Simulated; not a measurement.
Consider the following.

```
CELL_PARAMETERS angstrom
      0.00000     3.25469     3.15705
      3.25469     0.00000     3.15705
      3.25469     3.25469     0.00000
ATOMIC_POSITIONS crystal
  Mg 0.00000 0.00000 0.00000
  Te 0.25000 0.25000 0.25000
```

No spin polarisation.

Level of theory: plane-wave PAW DFT at the PBE level (unnamed code 420 eV), no spin-orbit coupling. Settings: 9×9×9 k-points, 0.05 eV Fermi–Dirac smearing.

Problem. Predict the electron mass, band gap, stress and gap character.

Solution. The electron mass is 0.17 mₑ (at Γ) and the band gap comes out as 2.40 eV. The stress (xx, yy, zz, yz, xz, xy; compression positive) is (0.94, 0.94, 1.34, 0.00, 0.00, 0.00) GPa and the gap character is direct at Γ.

With Te present, leaving out spin-orbit coupling can change the band edges. The cells carry an imposed strain or load. Masses are band curvatures over ±0.01 Å⁻¹ around the edge. Stability against distortions was not tested. The cell was made from MgTe in the zinc blende structure (space group F-43m, No. 216) by this change: uniaxial strain ε_zz = −3.00 %.
